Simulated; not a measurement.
Structure of liquid or glassy (it is in mid-quench) Pb$_{24}$Si$_{24}$O$_{72}$ (periodic cell): The frame is taken from the quench, at a set temperature of 1087 K (mean kinetic temperature of the ramp that ends there 1186 K), run with the CHGNet potential and a short-range wall. O atoms were pushed apart under 1.9 Å during the dynamics, to hinder bonds among them. The volume is set by the preparation, not predicted. It is a model cell: composition and starting density were chosen by hand, and all elements were melted together. The stretch lasted under a few ps.

```yaml
crystal:
  lattice:
    - [12.55255, 0.00000, 0.00000]
    - [0.00000, 12.55255, 0.00000]
    - [0.00000, 0.00000, 12.55255]
  atoms:
    - { symbol: Pb, position: [0.65276, 0.53221, 0.77446] }
    - { symbol: Pb, position: [0.10762, 0.66839, 0.16436] }
    - { symbol: Pb, position: [0.47783, 0.01217, 0.65942] }
    - { symbol: Pb, position: [0.06288, 0.92413, 0.90274] }
    - { symbol: Pb, position: [0.31580, 0.14857, 0.02577] }
    - { symbol: Pb, position: [0.64149, 0.04571, 0.12154] }
    - { symbol: Pb, position: [0.75914, 0.61833, 0.24885] }
    - { symbol: Pb, position: [0.93566, 0.45766, 0.69443] }
    - { symbol: Pb, position: [0.70310, 0.22150, 0.63245] }
    - { symbol: Pb, position: [0.21100, 0.40758, 0.92582] }
    - { symbol: Pb, position: [0.48010, 0.95255, 0.34399] }
    - { symbol: Pb, position: [0.76443, 0.08133, 0.38820] }
    - { symbol: Pb, position: [0.15025, 0.36063, 0.55278] }
    - { symbol: Pb, position: [0.45194, 0.63148, 0.27229] }
    - { symbol: Pb, position: [0.94303, 0.37971, 0.20792] }
    - { symbol: Pb, position: [0.03895, 0.11786, 0.51950] }
    - { symbol: Pb, position: [0.54458, 0.32138, 0.10450] }
    - { symbol: Pb, position: [0.91962, 0.82960, 0.39297] }
    - { symbol: Pb, position: [0.82354, 0.75026, 0.68150] }
    - { symbol: Pb, position: [0.85118, 0.80905, 0.07340] }
    - { symbol: Pb, position: [0.23838, 0.79989, 0.51965] }
    - { symbol: Pb, position: [0.63547, 0.83451, 0.86495] }
    - { symbol: Pb, position: [0.63318, 0.08760, 0.90259] }
    - { symbol: Pb, position: [0.81997, 0.46896, 0.98419] }
    - { symbol: Si, position: [0.10951, 0.14330, 0.26819] }
    - { symbol: Si, position: [0.44076, 0.66013, 0.58737] }
    - { symbol: Si, position: [0.99883, 0.66901, 0.90150] }
    - { symbol: Si, position: [0.30671, 0.29325, 0.26636] }
    - { symbol: Si, position: [0.49417, 0.40498, 0.61325] }
    - { symbol: Si, position: [0.37038, 0.91627, 0.88939] }
    - { symbol: Si, position: [0.24014, 0.12889, 0.68742] }
    - { symbol: Si, position: [0.02283, 0.17083, 0.78071] }
    - { symbol: Si, position: [0.63548, 0.76897, 0.46456] }
    - { symbol: Si, position: [0.81206, 0.43682, 0.48953] }
    - { symbol: Si, position: [0.34072, 0.81856, 0.11680] }
    - { symbol: Si, position: [0.18587, 0.50387, 0.29135] }
    - { symbol: Si, position: [0.58430, 0.62722, 0.01533] }
    - { symbol: Si, position: [0.01865, 0.56795, 0.45748] }
    - { symbol: Si, position: [0.32266, 0.71031, 0.78716] }
    - { symbol: Si, position: [0.68932, 0.35050, 0.32401] }
    - { symbol: Si, position: [0.92137, 0.05620, 0.13505] }
    - { symbol: Si, position: [0.41932, 0.27425, 0.80040] }
    - { symbol: Si, position: [0.89309, 0.21429, 0.96594] }
    - { symbol: Si, position: [0.48004, 0.25358, 0.42795] }
    - { symbol: Si, position: [0.12601, 0.57491, 0.69181] }
    - { symbol: Si, position: [0.35118, 0.62016, 0.02284] }
    - { symbol: Si, position: [0.22438, 0.90639, 0.28033] }
    - { symbol: Si, position: [0.84819, 0.01446, 0.67107] }
    - { symbol: O, position: [0.70116, 0.65369, 0.08146] }
    - { symbol: O, position: [0.89846, 0.76076, 0.89601] }
    - { symbol: O, position: [0.82023, 0.32021, 0.56589] }
    - { symbol: O, position: [0.96256, 0.58050, 0.98223] }
    - { symbol: O, position: [0.32127, 0.90488, 0.37383] }
    - { symbol: O, position: [0.84791, 0.01101, 0.22357] }
    - { symbol: O, position: [0.55216, 0.70349, 0.92019] }
    - { symbol: O, position: [0.28909, 0.22023, 0.77321] }
    - { symbol: O, position: [0.43204, 0.68115, 0.71456] }
    - { symbol: O, position: [0.30442, 0.83899, 0.79917] }
    - { symbol: O, position: [0.02613, 0.62820, 0.76945] }
    - { symbol: O, position: [0.12514, 0.08781, 0.75918] }
    - { symbol: O, position: [0.16570, 0.46457, 0.74312] }
    - { symbol: O, position: [0.40984, 0.86239, 0.01143] }
    - { symbol: O, position: [0.43946, 0.52429, 0.56743] }
    - { symbol: O, position: [0.73650, 0.35392, 0.20200] }
    - { symbol: O, position: [0.88487, 0.75542, 0.23005] }
    - { symbol: O, position: [0.84049, 0.06552, 0.54092] }
    - { symbol: O, position: [0.92377, 0.09120, 0.75424] }
    - { symbol: O, position: [0.43409, 0.31550, 0.53016] }
    - { symbol: O, position: [0.22065, 0.65822, 0.70993] }
    - { symbol: O, position: [0.77213, 0.25590, 0.36773] }
    - { symbol: O, position: [0.34168, 0.67786, 0.51826] }
    - { symbol: O, position: [0.72444, 0.00435, 0.71383] }
    - { symbol: O, position: [0.36003, 0.32260, 0.15585] }
    - { symbol: O, position: [0.26219, 0.58437, 0.22710] }
    - { symbol: O, position: [0.13818, 0.01354, 0.29703] }
    - { symbol: O, position: [0.69657, 0.91344, 0.00067] }
    - { symbol: O, position: [0.33859, 0.64209, 0.89127] }
    - { symbol: O, position: [0.52780, 0.15156, 0.48147] }
    - { symbol: O, position: [0.26735, 0.92129, 0.15861] }
    - { symbol: O, position: [0.39787, 0.32343, 0.91219] }
    - { symbol: O, position: [0.85355, 0.12242, 0.04853] }
    - { symbol: O, position: [0.08264, 0.48844, 0.20806] }
    - { symbol: O, position: [0.16947, 0.79448, 0.30914] }
    - { symbol: O, position: [0.59040, 0.89427, 0.45168] }
    - { symbol: O, position: [0.91214, 0.90484, 0.63313] }
    - { symbol: O, position: [0.05536, 0.21326, 0.36705] }
    - { symbol: O, position: [0.41958, 0.79493, 0.21748] }
    - { symbol: O, position: [0.00063, 0.14509, 0.19599] }
    - { symbol: O, position: [0.21960, 0.20395, 0.20571] }
    - { symbol: O, position: [0.72966, 0.45701, 0.39010] }
    - { symbol: O, position: [0.03291, 0.27409, 0.70464] }
    - { symbol: O, position: [0.44160, 0.38418, 0.73335] }
    - { symbol: O, position: [0.27239, 0.51794, 0.02603] }
    - { symbol: O, position: [0.49212, 0.17803, 0.76489] }
    - { symbol: O, position: [0.82394, 0.54520, 0.56739] }
    - { symbol: O, position: [0.27826, 0.71083, 0.07730] }
    - { symbol: O, position: [0.08156, 0.75356, 0.95037] }
    - { symbol: O, position: [0.31011, 0.02855, 0.67946] }
    - { symbol: O, position: [0.80514, 0.52858, 0.82652] }
    - { symbol: O, position: [0.51231, 0.14804, 0.04454] }
    - { symbol: O, position: [0.61706, 0.38320, 0.59956] }
    - { symbol: O, position: [0.80802, 0.24363, 0.86868] }
    - { symbol: O, position: [0.25328, 0.39671, 0.33659] }
    - { symbol: O, position: [0.95168, 0.45261, 0.45951] }
    - { symbol: O, position: [0.98795, 0.94957, 0.08823] }
    - { symbol: O, position: [0.98687, 0.67612, 0.40642] }
    - { symbol: O, position: [0.61717, 0.72997, 0.33569] }
    - { symbol: O, position: [0.06535, 0.58667, 0.58039] }
    - { symbol: O, position: [0.28480, 0.00205, 0.93137] }
    - { symbol: O, position: [0.56334, 0.32910, 0.33790] }
    - { symbol: O, position: [0.48215, 0.93828, 0.84088] }
    - { symbol: O, position: [0.92271, 0.32525, 0.02485] }
    - { symbol: O, position: [0.13240, 0.53840, 0.40274] }
    - { symbol: O, position: [0.55394, 0.69581, 0.53812] }
    - { symbol: O, position: [0.38032, 0.23364, 0.34760] }
    - { symbol: O, position: [0.01462, 0.18960, 0.91525] }
    - { symbol: O, position: [0.19237, 0.19811, 0.57087] }
    - { symbol: O, position: [0.75236, 0.77407, 0.50104] }
    - { symbol: O, position: [0.60078, 0.53082, 0.94588] }
    - { symbol: O, position: [0.46586, 0.61170, 0.07591] }
```

These are PBE-D3(BJ), scalar-relativistic without spin-orbit coupling (plane waves to 420 eV, PAW) values and carry that method's errors. Sampling: the zone centre alone; Fermi-Dirac width 0.1 eV; no spin polarisation.

Task: What static pressure (without the ions' kinetic part) does the frame have on this sampling and cutoff?

Result: 1.50 GPa

Task: Which atoms bear the largest forces, and how large is the r.m.s. force component?

Result: O119 (6.72 eV/Å along [0.17, -0.96, -0.23]), Si26 (5.91 eV/Å along [0.51, -0.85, 0.14]), Si31 (5.47 eV/Å along [-0.57, 0.72, 0.39]), Si46 (5.47 eV/Å along [-0.65, -0.42, -0.64]), Si33 (4.52 eV/Å along [-0.68, 0.15, -0.72]), Si40 (4.37 eV/Å along [0.75, -0.62, -0.22]), O117 (4.10 eV/Å along [0.55, -0.68, 0.49]), Si30 (4.08 eV/Å along [-0.65, -0.25, 0.72]). The r.m.s. component is 1.43 eV/Å.
